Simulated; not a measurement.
Time series of an NVE run of composition Si15P, cell Si60P4, brought to this temperature after a much hotter stage that is still well above silicon's melting point [in the run: it was liquid; density 2.38 g/cm³]. Method: PBE (plane waves, PAW). Free energies are counted from the first row's. On the run's last frame a denser k-mesh moved the forces by 0.082 eV/Å rms, the static pressure by 0.02 GPa and the free energy by 0 meV/atom, which is about how far such values are converged.

```tsv
t (fs)	F − F0 (eV)	E_kin (eV)	P (GPa)
0.0	0.000	18.414	1.07
76.5	-0.946	19.354	-0.76
153.0	-0.666	19.076	0.58
229.5	-0.070	18.487	0.00
306.0	0.059	18.353	0.17
382.5	-0.224	18.635	1.86
459.0	0.380	18.032	1.02
535.5	-0.873	19.281	0.25
612.0	-0.593	19.006	-0.58
688.5	-0.702	19.111	-0.14
765.0	2.330	16.086	-0.44
841.5	-1.151	19.559	-0.70
918.0	0.491	17.916	1.14
994.5	-0.871	19.280	0.23
1071.0	1.258	17.153	1.10
1147.5	-0.468	18.879	-0.97
1224.0	-2.460	20.868	0.21
1300.5	1.499	16.914	0.90
1377.0	0.863	17.548	-0.44
1453.5	-1.279	19.690	-1.23
1530.0	-0.004	18.417	-1.13
1606.5	-0.313	18.724	-1.32
1683.0	0.509	17.905	-0.32
1759.5	-0.353	18.761	-0.89
1836.0	0.310	18.101	1.53
1912.5	-0.871	19.282	-2.20
1989.0	0.261	18.153	-0.17
2065.5	-1.595	20.004	-0.27
2142.0	-2.109	20.516	-1.59
2218.5	-0.021	18.430	-0.38
2295.0	0.635	17.774	2.73
2371.5	0.412	17.995	0.88
2448.0	-0.047	18.456	0.21
2524.5	1.143	17.272	-0.37
2601.0	0.045	18.369	0.04
2677.5	0.799	17.610	-0.35
2754.0	0.274	18.140	0.42
2830.5	-0.286	18.696	-0.06
2907.0	-1.066	19.478	0.86
2983.5	0.593	17.818	1.21
3060.0	0.863	17.547	0.33
3136.5	1.512	16.903	0.00
3213.0	-0.349	18.757	0.92
3289.5	-0.083	18.491	-0.37
3366.0	1.632	16.779	-0.14
3442.5	-0.642	19.052	-0.41
3519.0	1.088	17.323	1.53
3595.5	-2.167	20.574	-0.18
3672.0	0.434	17.977	-1.77
3748.5	-0.926	19.334	-0.40
3825.0	0.050	18.358	-0.04
3901.5	0.455	17.956	-0.33
3978.0	0.549	17.862	-0.17
4054.5	1.877	16.531	0.44
4131.0	-1.826	20.232	0.08
4207.5	-0.166	18.574	1.14
4284.0	-0.922	19.338	-1.53
4360.5	0.054	18.357	-0.51
4437.0	1.698	16.717	0.28
4513.5	0.826	17.587	-0.21
4590.0	1.935	16.481	0.50
4666.5	0.548	17.861	0.79
4743.0	-0.168	18.576	2.15
4819.5	-1.550	19.953	0.47
4896.0	0.257	18.148	0.80
4972.5	-1.170	19.583	-0.15
5049.0	-0.200	18.608	-1.65
5125.5	-0.367	18.776	-0.01
5202.0	-0.450	18.866	0.11
5278.5	0.263	18.150	-2.03
5355.0	-0.043	18.455	0.41
```

Q: Estimate the mean temperature and pressure of the run and judge its energy conservation.

A: With 3N − 3 = 189 degrees of freedom, T = 2⟨E_kin⟩/((3N − 3)k_B) = 2239 ± 3 K over all steps; mean pressure 0.08 ± 0.15 GPa; F + E_kin drifts by 0.00 meV/atom per ps, negligible against the kinetic energy.
